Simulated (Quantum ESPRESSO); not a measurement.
Input and output of a zone-centre phonon calculation for KInO2 (R-3m, 4 atoms in the cell) (Quantum ESPRESSO).

Method: LDA (PZ), GBRV 1.5 ultrasoft (LDA) pseudopotentials (plane waves; Quantum ESPRESSO).

```
CELL_PARAMETERS angstrom
      1.65331     0.95454     6.09432
     -1.65331     0.95454     6.09432
      0.00000    -1.90908     6.09432
ATOMIC_POSITIONS crystal
  K  0.50000 0.50000 0.50000
  In 0.00000 0.00000 0.00000
  O  0.27127 0.27127 0.27127
  O  0.72873 0.72873 0.72873
```

Reference input (self-consistent single point, DFT, LDA (PZ), plane waves, GBRV 1.5 ultrasoft (LDA) pseudopotentials): ecutwfc = 40 Ry; ecutrho = 200 Ry; occupations = fixed; potentials = {K: k_lda_v1.4.uspp.F.UPF, In: in_lda_v1.4.uspp.F.UPF, O: o_lda_v1.2.uspp.F.UPF}; K_POINTS = automatic 5 5 5 0 0 0; nbnd = 21; conv_thr = 1e-11 Ry; mixing_beta = 0.5. This run's input differs from it in these lines:

```diff
@@ -13,4 +13,4 @@
  ntyp = 3
- ecutwfc = 40
- ecutrho = 200
+ ecutwfc = 24
+ ecutrho = 120
  occupations = 'fixed'
```

Step 2 (ph.x):

```fortran
phonons at the zone centre
&inputph
 prefix = 'run'
 outdir = './out'
 tr2_ph = 1.0d-14
 fildyn = 'dyn.G'
 epsil = .true.
/
0.0 0.0 0.0
```

Step 3 (dynmat.x):

```fortran
&input
 fildyn = 'dyn.G'
 asr = 'simple'
/
```

The program printed (abridged):

Output of step 1:

```
     Self-consistent Calculation

     iteration #  1     ecut=    24.00 Ry     beta= 0.50

---- Real-time Memory Report at c_bands before calling an iterative solver
            75 MiB given to the printing process from OS
            43 MiB allocation reported by mallinfo(arena+hblkhd)
------------------

     total energy              =    -254.09994863 Ry
     estimated scf accuracy    <       1.38518685 Ry

     iteration #  2     ecut=    24.00 Ry     beta= 0.50

---- Real-time Memory Report at c_bands before calling an iterative solver
            83 MiB given to the printing process from OS
   [... lines left out ...]

---- Real-time Memory Report at c_bands before calling an iterative solver
            85 MiB given to the printing process from OS
            54 MiB allocation reported by mallinfo(arena+hblkhd)
------------------

     total energy              =    -254.49694865 Ry
     estimated scf accuracy    <          4.1E-10 Ry

     iteration # 13     ecut=    24.00 Ry     beta= 0.50

---- Real-time Memory Report at c_bands before calling an iterative solver
            85 MiB given to the printing process from OS
            54 MiB allocation reported by mallinfo(arena+hblkhd)
------------------
     End of self-consistent calculation

     highest occupied, lowest unoccupied level (ev):     7.5294    9.6071

!    total energy              =    -254.49694865 Ry
     estimated scf accuracy    <          1.2E-12 Ry

     convergence has been achieved in  13 iterations

     Forces acting on atoms (cartesian axes, Ry/au):

     atom    1 type  1   force =     0.00000000    0.00000000    0.00000000
     atom    2 type  2   force =     0.00000000    0.00000000    0.00000000
     atom    3 type  3   force =     0.00000000    0.00000000   -0.00133626
     atom    4 type  3   force =     0.00000000    0.00000000    0.00133626

     Total force =     0.001890     Total SCF correction =     0.000003

          total   stress  (Ry/bohr**3)                   (kbar)     P=     -780.13
  -0.00526532   0.00000000  -0.00000000         -774.55        0.00       -0.00
  -0.00000000  -0.00526532   0.00000000           -0.00     -774.55        0.00
   0.00000000   0.00000000  -0.00537896            0.00        0.00     -791.27

   JOB DONE.
```

Output of step 2:

```
     Reading xml data from directory:

     ./out/run.save/

     G-vector sticks info
     --------------------
     sticks:   dense  smooth     PW     G-vecs:    dense   smooth      PW
     Sum         687     557    193                 8615     6227    1299

     Reading collected, re-writing distributed wavefunctions in ./out/

     Number and degeneracy of irreps per q-point
       N         xq(1)         xq(2)         xq(3)   N irreps
       1   0.000000000   0.000000000   0.000000000       8
        1   2   1   1   1   2   2   2

     Calculation of q =    0.0000000   0.0000000   0.0000000

     phonons at the zone centre

     bravais-lattice index     =            0
     lattice parameter (alat)  =      12.0684  a.u.
     unit-cell volume          =     389.4226 (a.u.)^3
   [... lines left out ...]
     There are    8 irreducible representations

     Representation     1      1 modes -  To be done

     Representation     2      2 modes -  To be done

     Representation     3      1 modes -  To be done

     Representation     4      1 modes -  To be done

     Representation     5      1 modes -  To be done

     Representation     6      2 modes -  To be done

     Representation     7      2 modes -  To be done

     Representation     8      2 modes -  To be done

     Alpha used in Ewald sum =   1.1000
     Electric Fields Calculation

      iter #   1   av.it.:   8.5
      thresh= 1.000E-02 alpha_mix =  0.700 |ddv_scf|^2 =  9.472E-07

      iter #   2   av.it.:  14.9
      thresh= 9.732E-05 alpha_mix =  0.700 |ddv_scf|^2 =  2.766E-06

   [... 4 blocks of this kind left out ...]

      iter #   7   av.it.:  14.4
      thresh= 1.258E-07 alpha_mix =  0.700 |ddv_scf|^2 =  4.811E-15

     End of electric fields calculation
          Dielectric constant in cartesian axis

          (       4.311356728       0.000000000       0.000000000 )
          (       0.000000000       4.311356727      -0.000000001 )
          (       0.000000000      -0.000000001       3.455502842 )

          Effective charges (d Force / dE) in cartesian axis without acoustic sum rule applied (asr)

           atom    1  K     Mean Z*:        1.27703
      Ex  (        1.07609        0.00000       -0.00000 )
      Ey  (       -0.00000        1.07609        0.00000 )
      Ez  (        0.00000        0.00000        1.67891 )
           atom    2  In    Mean Z*:        3.86539
      Ex  (        4.40077        0.00000       -0.00000 )
      Ey  (       -0.00000        4.40077        0.00000 )
      Ez  (       -0.00000        0.00000        2.79464 )
           atom    3  O     Mean Z*:       -1.92229
   [... lines left out ...]

     freq (   1-   2) =         -8.4  [cm-1]   --> E_u  L_3'       I
     freq (   3-   3) =         -6.3  [cm-1]   --> A_2u L_2'       I
     freq (   4-   5) =        110.4  [cm-1]   --> E_u  L_3'       I
     freq (   6-   6) =        203.6  [cm-1]   --> A_2u L_2'       I
     freq (   7-   8) =        265.8  [cm-1]   --> E_u  L_3'       I
     freq (   9-  10) =        297.0  [cm-1]   --> E_g  L_3        R
     freq (  11-  11) =        359.9  [cm-1]   --> A_2u L_2'       I
     freq (  12-  12) =        477.7  [cm-1]   --> A_1g L_1        R
   JOB DONE.
```

Output of step 3:

```
     diagonalizing the dynamical matrix ...

 q =      0.00000000     0.00000000     0.00000000
 **************************************************************************
     freq (    1) =       0.000000 [THz] =       0.000004 [cm-1]
 (  0.131384  -0.000000    -0.482429   0.000000    -0.000610   0.000000   )
 (  0.131384  -0.000000    -0.482429   0.000000    -0.000610   0.000000   )
 (  0.131384  -0.000000    -0.482429   0.000000    -0.000610   0.000000   )
 (  0.131384  -0.000000    -0.482429   0.000000    -0.000610   0.000000   )
     freq (    2) =       0.000000 [THz] =       0.000006 [cm-1]
 ( -0.482067   0.000000    -0.131310   0.000000     0.019212   0.000000   )
 ( -0.482067   0.000000    -0.131310   0.000000     0.019212   0.000000   )
   [... lines left out ...]
 ( -0.000000   0.000000    -0.000000   0.000000     0.687585   0.000000   )
     freq (   12) =      14.323979 [THz] =     477.796518 [cm-1]
 ( -0.000000   0.000000    -0.000000   0.000000    -0.000000   0.000000   )
 ( -0.000000   0.000000    -0.000000   0.000000     0.000000   0.000000   )
 ( -0.000000   0.000000    -0.000000   0.000000    -0.707107   0.000000   )
 (  0.000000   0.000000     0.000000   0.000000     0.707107   0.000000   )
 **************************************************************************
```

The run converged in 13 iterations. 

Summary of the result:
```
Quantity                                                                                                                                 Value
----------------------------------------------------------------------------------------  ----------------------------------------------------
Free energy E − TS                                                                                                               -3462.6074 eV
Top of the valence band (on the code's own zero)                                                                                       7.53 eV
Gap on the k-point mesh                                                                                                                2.08 eV
Pressure                                                                                                                            -78.01 GPa
Largest force (vector length)                                                                                                       0.034 eV/Å
Zone-centre frequencies (cm⁻¹; negative means imaginary)                                  0, 0, 0, 111, 111, 204, 266, 266, 297, 297, 360, 478
ε∞ at this k-point mesh, which may be far from converged in small-gap cells (xx, yy, zz)                                      4.31, 4.31, 3.46
Born charges at this mesh (mean of the diagonal, e)                                                          K 0.95, In 3.54, O -2.25, O -2.25
```

The starting cell comes from a database of computed structures (which also holds hypothetical and non-ambient phases and stackings), without a prior relaxation at this level. Its lattice was rescaled by up to half a per cent. The cutoff of 24 Ry is too low for the pressure and forces: the same cell at 40 Ry gives -5.7 GPa instead of -78 GPa, and the forces on the oxygen atoms change sign. The Born charges in the table are those after the acoustic sum rule was applied, unlike those in the printed output above. The frequencies listed for the zone centre hold no LO-TO term.
